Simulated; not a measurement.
Input:

```
CELL_PARAMETERS angstrom
      3.07569     0.00000     0.00000
      0.00000    10.07065     0.00000
      1.53784     0.00000     2.66363
ATOMIC_POSITIONS crystal
  Si 0.66667 0.06216 0.66667
  Si 0.33333 0.56216 0.33333
  Si 0.00000 0.31211 0.00000
  Si 0.00000 0.81211 0.00000
  C  0.66667 0.25020 0.66667
  C  0.33333 0.75020 0.33333
  C  0.00000 0.49954 0.00000
  C  0.00000 0.99954 0.00000
```

Space group of this cell: P6_3mc. The cell is taken as given.

Calculation: r2SCAN (plane waves, PAW).

The current runs along the normal of the first two printed vectors; no spin-orbit coupling. Scaled by the factor s: the length along the current (ions clamped). Meshes 12×4×12 and 10×4 across the current in all rows.

| s | mean pressure (GPa) | slowest mid-gap decay constant κ (1/Å) |
|---|---|---|
| 0.97 | 8.1 | 0.254 |
| 1.00 | 0.4 | 0.241 |
| 1.03 | -5.8 | ? |

Question: Take the slope of the slowest mid-gap decay constant κ against ln s from the two given rows, extrapolate to s = 1.03, and say what the run there gives.

Answer: Slope = (0.254 − 0.241) / ln 0.97 = -0.427 1/Å. The line gives 0.241 + (-0.427) × ln 1.03 = 0.228 1/Å. The run gives 0.225 1/Å, 0.003 1/Å under the line, 27 % of the predicted step.
